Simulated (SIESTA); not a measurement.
SIESTA run on CaMg2 (P-3m1, 6 atoms in the cell): self-consistent single point.

Computed with LDA PW92, numerical atomic orbitals DZP, PseudoDojo LDA standard norm-conserving potentials (rewritten from UPF to PSML) (SIESTA).

The change in words: lattice scaled by 0.98. Reference geometry:
```yaml
crystal:
  lattice:
    - [3.44507, 0.00000, 0.00000]
    - [-1.72253, 2.98352, 0.00000]
    - [0.00000, 0.00000, 16.88730]
  atoms:
    - { symbol: Ca, position: [0.66667, 0.33333, 0.09557] }
    - { symbol: Ca, position: [0.33333, 0.66667, 0.90443] }
    - { symbol: Mg, position: [0.33333, 0.66667, 0.26599] }
    - { symbol: Mg, position: [0.66667, 0.33333, 0.73401] }
    - { symbol: Mg, position: [0.66667, 0.33333, 0.42201] }
    - { symbol: Mg, position: [0.33333, 0.66667, 0.57799] }
```

Reference input (self-consistent single point, DFT, LDA PW92, numerical atomic orbitals DZP, PseudoDojo LDA standard norm-conserving potentials (rewritten from UPF to PSML)): XC.functional = LDA; XC.authors = PW92; potentials = PseudoDojo LDA standard; PAO.BasisSize = DZP; PAO.EnergyShift = 0.01 Ry; MeshCutoff = 400 Ry; kgrid.MonkhorstPack = 8 8 2; OccupationFunction = MP; OccupationMPOrder = 0; ElectronicTemperature = 100 meV; MaxSCFIterations = 150; SCF.Mixer.Method = Pulay. This run's input differs from it in these lines:

```diff
@@ -10,7 +10,7 @@
 %endblock ChemicalSpeciesLabel
-LatticeConstant              3.445070 Ang
+LatticeConstant              3.376169 Ang
 %block LatticeVectors
      1.000000000    0.000000000    0.000000000
-    -0.500000000    0.866025364    0.000000000
-     0.000000000    0.000000000    4.901874273
+    -0.499999852    0.866025368    0.000000000
+     0.000000000    0.000000000    4.901873692
 %endblock LatticeVectors
@@ -18,8 +18,8 @@
 %block AtomicCoordinatesAndAtomicSpecies
-     1.722536723    0.994505005    1.613919261  1
-    -0.000001723    1.989012995   15.273380739  1
-    -0.000001723    1.989012995    4.491852927  2
-     1.722536723    0.994505005   12.395447073  2
-     1.722536723    0.994505005    7.126609473  2
-    -0.000001723    1.989012995    9.760690527  2
+     1.688086355    0.974615025    1.581640876  1
+    -0.000001355    1.949232975   14.967913124  1
+    -0.000001355    1.949232975    4.402015868  2
+     1.688086355    0.974615025   12.147538132  2
+     1.688086355    0.974615025    6.984077284  2
+    -0.000001355    1.949232975    9.565476716  2
 %endblock AtomicCoordinatesAndAtomicSpecies
```

Output, abridged:

```
        iscf     Eharris(eV)        E_KS(eV)     FreeEng(eV)     dDmax    Ef(eV) dHmax(eV)
   scf:    1    -8531.521869    -8548.471553    -8548.478516  0.715144 -3.020112  5.664824
   scf:    2    -8548.163123    -8548.581775    -8548.588153  0.099869 -3.016306  3.674222
   scf:    3    -8548.730090    -8548.734535    -8548.741053  0.052545 -3.037661  3.174110
   scf:    4    -8548.968632    -8548.871467    -8548.878370  0.129426 -3.112251  1.411256
   scf:    5    -8548.910163    -8548.899817    -8548.906407  0.041681 -3.153223  0.092684
   [... 5 lines left out ...]
   scf:   11    -8548.901428    -8548.901428    -8548.908033  0.000111 -3.155690  0.000325
   scf:   12    -8548.901428    -8548.901428    -8548.908033  0.000043 -3.155719  0.000309
   scf:   13    -8548.901428    -8548.901428    -8548.908033  0.000017 -3.155742  0.000225
   scf:   14    -8548.901428    -8548.901428    -8548.908033  0.000007 -3.155752  0.000223
SCF Convergence by DM+H criterion
max |DM_out - DM_in|         :     0.0000072166
max |H_out - H_in|      (eV) :     0.0002231132
SCF cycle converged after 14 iterations

Using DM_out to compute the final energy and forces

siesta: E_KS(eV) =            -8548.9014

siesta: E_KS - E_eggbox =     -8548.9014

siesta: Atomic forces (eV/Ang):
     1   -0.000003    0.000002    0.422855
     2    0.000003   -0.000002   -0.422859
     3    0.000004   -0.000002    0.413671
     4   -0.000004    0.000002   -0.413660
     5   -0.000003    0.000002   -0.043894
     6    0.000003   -0.000002    0.043888
   Tot   -0.000000   -0.000000    0.000000
   Max    0.422859
   Res    0.197724    sqrt( Sum f_i^2 / 3N )
   Max    0.422859    constrained

   [... lines left out ...]
siesta: FreeEng =     -8548.908033
   [... lines left out ...]
siesta:    -0.038443   -0.000000   -0.000000
siesta:    -0.000000   -0.038443    0.000000
siesta:    -0.000000    0.000000   -0.011878

siesta: Cell volume =        163.367350 Ang**3

siesta: Pressure (static):
siesta:                Solid            Molecule  Units
siesta:           0.00032226          0.00051673  Ry/Bohr**3
siesta:           0.02958835          0.04744435  eV/Ang**3
siesta:          47.40576273         76.01423156  kBar
```

The run converged in 14 iterations. Against the reference run the free energy goes up by 35.9 meV/atom, the pressure goes from 2.15 to 4.74 GPa and the largest force goes from 0.385 to 0.423 eV/Å.

The starting cell comes from a database of computed structures (which also holds hypothetical and non-ambient phases and stackings), without a prior relaxation at this level. This P-3m1 stacking is a hypothetical form of CaMg2, not the known C14 Laves phase. For this run, on top of that: lattice scaled by 0.98. Values carry the incompleteness of an atom-centred basis, to which absolute pressures are especially sensitive. With a pressure of about 5 GPa the cell is away from its equilibrium volume at this level.
